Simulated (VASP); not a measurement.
BAs: stress against strain

BAs (zinc blende, F-43m, 13.707 Å³/atom and stress up to 0.01 GPa in the relaxed cell, cube axes along x, y and z) under a strain ε along a cube axis (axis z), the other axes held. r2SCAN in VASP (plane waves, PAW), 600 eV, 12×12×12 Γ-centred mesh, Gaussian smearing 0.05 eV; ions are relaxed, or left where forces stay under 0.02 eV/Å, within the symmetry of each cell. Stress is positive for a compressed cell.

Here s stands for strain and y for stress zz.

| strain (%) | stress zz (GPa) |
|---|---|
| -3.00 | ? |
| -1.50 | 4.45 |
| -1.00 | 2.95 |
| -0.50 | 1.47 |
| 0.00 | 0.01 |
| 0.50 | -1.43 |
| 1.00 | -2.86 |
| 1.50 | -4.27 |

Task: Fit y against s with a straight line, and predict the withheld value at s = -3.00.

Result: Means: s 0, y 0.046. About the means, the sum of products is -20.340 and the sum of squares of s is 7.0000; the slope is their ratio. Least squares gives y = 0.046 - 2.9057·s. Residuals (row less fit): 0.045, -0.002, -0.029, -0.036, -0.023, 0.000, 0.043; standard error 0.036 (degrees of freedom: 5). The slope gives the elastic constant C11 = 291 ± 1 GPa (± standard error of the fit, which holds the terms cut off). At the withheld row, y = 0.046 - 2.9057 × (-3.0) = 8.763 GPa. The calculation gives 9.04 GPa, 0.277 GPa above the prediction (2.1 % of the range of y in the table). The row lies outside the fitted rows, so this is an extrapolation. From the scatter of the fitted rows alone, a prediction at this place has a standard error of 0.056 GPa, so the miss is 4.9 times that.

A polynomial of degree 2 through the 12 other runs of the series gives 9.04 there, so most of the miss is curvature that the fit leaves out. Rows are the converged runs of the series near zero and its far end, less any whose ions stayed unrelaxed beside relaxed ones; series whose fitted rows scatter by over a few per cent of the range, as at a crossing or softening among them, aren't shown in this form. Most that stay on the fit to the last digits aren't either.
